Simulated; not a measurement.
Consider a (001) superlattice of 6 layers of CaS and 6 of CdS (both in the rock salt type), in-plane lattice that of CaS; the cell holds Ca6S12Cd6 (CdS held in this type, which need not be the stable form).

The numbers are results of PBE (plane waves to 420 eV, PAW), not measurements. Scalar-relativistic, without spin–orbit coupling; PBE gaps are too small against experiment. Its k-point mesh 8×8×1, Fermi–Dirac width 0.01 eV.

Problem. Predict its period and gap.

Solution. 
- period: 33.12 Å
- in-plane lattice vector: 4.039 Å
- strain of bulk CdS held on this lattice, in plane and along the normal: +3.94 %, then -2.96 %
- PBE gap of the superlattice over the mesh and listed points off it: 0.59 eV
